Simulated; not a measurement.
GaN, carrier doping

The parent structure is GaN in the wurtzite structure (space group P6_3mc, No. 186; a = 3.219 Å, c = 5.244 Å).

Carriers are added at fixed cell with a uniform background; the Fermi–Dirac width is that of 300 K.

All numbers come from PBE, scalar-relativistic without spin-orbit coupling, earlier PAW set.

Notes on the quantities. Fermi level from band edge: Fermi level relative to the doped band's edge (positive inside the band; to 0.05 eV).

| hole density (10^21 cm⁻³) | Fermi level from band edge (eV) |
|---|---|
| 1.5 | 0.15 |
| 5 | ? |
| 7 | 0.45 |
| 10 | 0.55 |

Fit E_F = C n^s, fitted as a line in log–log form (a parabolic band gives s = 2/3) to the rows shown and predict the withheld row.

Least squares on the printed values gives C = 0.11 eV, s = 0.69 (largest residual 0.01 eV); this predicts 0.35 eV, and the run gives 0.35 eV, in agreement.

Carriers are added with a uniform compensating background; total energy and stress of such cells depend on the potential's zero and are not compared; many-body gap narrowing is missing at this level. No phonon test of stability was made.
